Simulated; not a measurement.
Al2O3 (R-3c), PBEsol, rigid bands: band gap 6.03 eV, N_c = 6.27e18 cm⁻³ and N_v = 4.99e20 cm⁻³ at 300 K, conductivity masses along y (a = (2.39, 1.38, 4.34) Å; b = (-2.39, 1.38, 4.34) Å; c = (0.00, -2.76, 4.34) Å) of 0.380 mₑ (electrons) and 4.48 mₑ (holes). Take k_BT = 0.02585 eV.

Q: Find the intrinsic carrier density and the intrinsic Fermi level.

A: n_i = √(N_c N_v) exp(−E_g/2k_BT) = 5.59e19 × exp(−116.63), which is 1.22e-31 cm⁻³ with the unrounded gap and k_BT. The level lies (k_BT/2) ln(N_v/N_c) = 57 meV from mid-gap (positive towards the conduction band). Each 0.1 eV added to the gap lowers n_i by a factor of 6.9.

Q: What thermal injection velocity √(2k_BT/πm) limits a ballistic channel along the direction named?

A: 8.73e6 cm/s for electrons and 2.54e6 cm/s for holes, a ratio of √(m_h/m_e) = 3.43, for dilute carriers.

Q: A film of it is 5 nm thick, with its normal along the direction named. Estimate the confinement energies in an infinite well.

A: ħ²π²/(2m t²) = 0.376 eV·nm²/(m/mₑ × t²) gives 39.6 meV for electrons and 3.36 meV for holes, so the gap would widen to about 6.07 eV. Finite barriers and nonparabolic bands lower this, and with several valleys or bands the heaviest mass along the normal sets the lowest level, not this average.

Rigid, parabolic bands with the computed gap; masses take one relaxation time for all states. Spin-orbit coupling is left out; where it splits the top of the valence band, N_v and the p-type Seebeck coefficient come out somewhat high without it.
